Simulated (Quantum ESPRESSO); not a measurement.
Worked example: self-consistent single point of LaAl₂ (Fd-3m, 6 atoms in the cell) in Quantum ESPRESSO.

Computed with PBEsol, GBRV 1.5 ultrasoft (PBESOL) pseudopotentials (plane waves; Quantum ESPRESSO).

The change in words: lattice scaled by 0.98. Reference geometry:
```
CELL_PARAMETERS angstrom
      0.00000     4.06447     4.06447
      4.06447     0.00000     4.06447
      4.06447     4.06447     0.00000
ATOMIC_POSITIONS crystal
  La 0.00000 0.00000 0.00000
  La 0.25000 0.25000 0.25000
  Al 0.62500 0.62500 0.62500
  Al 0.12500 0.62500 0.62500
  Al 0.62500 0.62500 0.12500
  Al 0.62500 0.12500 0.62500
```

Reference input (self-consistent single point, DFT, PBEsol, plane waves, GBRV 1.5 ultrasoft (PBESOL) pseudopotentials): ecutwfc = 40 Ry; ecutrho = 200 Ry; occupations = smearing; smearing = gauss; degauss = 0.019992 Ry; potentials = {La: la_pbesol_v1.uspp.F.UPF, Al: al_pbesol_v1.uspp.F.UPF}; K_POINTS = automatic 5 5 5 0 0 0; conv_thr = 1e-11 Ry; mixing_beta = 0.4. This run's input differs from it in these lines:

```diff
@@ -35,5 +35,5 @@
 CELL_PARAMETERS {angstrom}
-   0.000000000     4.064465000     4.064465000
-   4.064465000     0.000000000     4.064465000
-   4.064465000     4.064465000     0.000000000
+   0.000000000     3.983176000     3.983176000
+   3.983176000     0.000000000     3.983176000
+   3.983176000     3.983176000     0.000000000
```

Log, with long lists cut:

```
     Self-consistent Calculation

     iteration #  1     ecut=    40.00 Ry     beta= 0.40

     Threshold (ethr) on eigenvalues was too large:
     Diagonalizing with lowered threshold

     negative rho (up, down):  1.256E-01 0.000E+00

     total energy              =    -231.24719388 Ry
     estimated scf accuracy    <       0.07643834 Ry

     iteration #  2     ecut=    40.00 Ry     beta= 0.40

     negative rho (up, down):  1.186E-01 0.000E+00

     total energy              =    -231.25996029 Ry
     estimated scf accuracy    <       0.01695094 Ry

     iteration #  3     ecut=    40.00 Ry     beta= 0.40

     negative rho (up, down):  1.065E-01 0.000E+00

     total energy              =    -231.25854273 Ry
     estimated scf accuracy    <       0.00494355 Ry

   [... 12 blocks of this kind left out ...]

     iteration # 16     ecut=    40.00 Ry     beta= 0.40

     negative rho (up, down):  1.039E-01 0.000E+00

     total energy              =    -231.25967005 Ry
     estimated scf accuracy    <          8.4E-11 Ry

     iteration # 17     ecut=    40.00 Ry     beta= 0.40

     negative rho (up, down):  1.039E-01 0.000E+00
     End of self-consistent calculation

     the Fermi energy is    10.6241 ev

!    total energy              =    -231.25967005 Ry
     estimated scf accuracy    <          5.1E-12 Ry
     smearing contrib. (-TS)   =      -0.00937852 Ry
     internal energy E=F+TS    =    -231.25029152 Ry

     convergence has been achieved in  17 iterations

     negative rho (up, down):  1.039E-01 0.000E+00

     Forces acting on atoms (cartesian axes, Ry/au):

     atom    1 type  1   force =     0.00000000   -0.00000000   -0.00000000
   [... zero for the other atoms too ...]

     Total force =     0.000000     Total SCF correction =     0.000000

     negative rho (up, down):  1.039E-01 0.000E+00
          total   stress  (Ry/bohr**3)                   (kbar)     P=       26.05
   0.00017707  -0.00000000  -0.00000000           26.05       -0.00       -0.00
  -0.00000000   0.00017707   0.00000000           -0.00       26.05        0.00
  -0.00000000   0.00000000   0.00017707           -0.00        0.00       26.05

   JOB DONE.
```

The run converged in 17 iterations. Against the reference run the free energy goes up by 2.6 meV/atom and the pressure goes from -1.77 to 2.60 GPa.

The starting cell comes from a database of computed structures (which also holds hypothetical and non-ambient phases and stackings), without a prior relaxation at this level. For this run, on top of that: lattice scaled by 0.98.

Cost on one core of a shared machine: roughly 2 min.
